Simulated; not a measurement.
# A short convergence ladder for SnSe (Pm, 8 atoms in the cell)

```yaml
crystal:
  lattice:
    - [11.62947, 0.00000, 0.00000]
    - [0.00000, 4.11387, 0.00000]
    - [0.00000, 0.00000, 4.68681]
  atoms:
    - { symbol: Sn, position: [0.61879, 0.75000, 0.38722] }
    - { symbol: Sn, position: [0.38121, 0.25000, 0.62345] }
    - { symbol: Sn, position: [0.88121, 0.25000, 0.87655] }
    - { symbol: Sn, position: [0.11879, 0.75000, 0.12345] }
    - { symbol: Se, position: [0.14855, 0.25000, 0.50918] }
    - { symbol: Se, position: [0.85145, 0.75000, 0.49082] }
    - { symbol: Se, position: [0.35145, 0.75000, 0.00918] }
    - { symbol: Se, position: [0.64855, 0.25000, 0.99082] }
```

Base method: PBE, PAW files (plane waves).

Base settings: basis.ecutwfc = 30.9 Ry; kpoints.mp_grid.grid = 1 4 3; hamiltonian.xc = pbe; hamiltonian.pseudopotentials = {kind: paw} (the program's default PAW files); scf.occupations.method = fixed.

**The width of Fermi-Dirac smearing**

In this ladder: scf.occupations.method = fermi_dirac.

The mesh stays at the base's, so the ladder's end is converged at best in this setting alone.

Only quantities that move along the ladder and can be compared are tabulated; the gap is left out on so coarse a mesh.

```csv
scf.occupations.width,free energy less the last step's (meV/atom),pressure (GPa),largest difference of a force vector from the last step's (eV/Å)
0.0735 Ry,-629.10,4.80,0.754
0.0367 Ry,-95.27,2.11,0.249
0.0147 Ry,-3.79,1.81,0.032
0.0073 Ry,-0.09,1.83,0.002
0.0015 Ry,0.00,1.83,0.000
```

Widest scf.occupations.width that holds the free energy within 0.5 meV/atom of the last step, with all finer ones: 0.0073 Ry; the step before is off by 3.8 meV/atom.

Widest scf.occupations.width that holds the pressure within 0.1 GPa of the last step, with all finer ones: 0.0147 Ry; the step before is off by 0.28 GPa.

Widest scf.occupations.width that holds the forces within 0.02 eV/Å of the last step, with all finer ones: 0.0073 Ry; the step before is off by 0.032 eV/Å.

On the base run: the starting cell comes from a database of computed structures (which also holds hypothetical and non-ambient phases and stackings), without a prior relaxation at this level. Its lattice was rescaled by up to half a per cent. One atom was moved a little off its site on purpose. The program's pressure includes its estimate of the finite-basis (Pulay) stress.

Keys are those of the program.
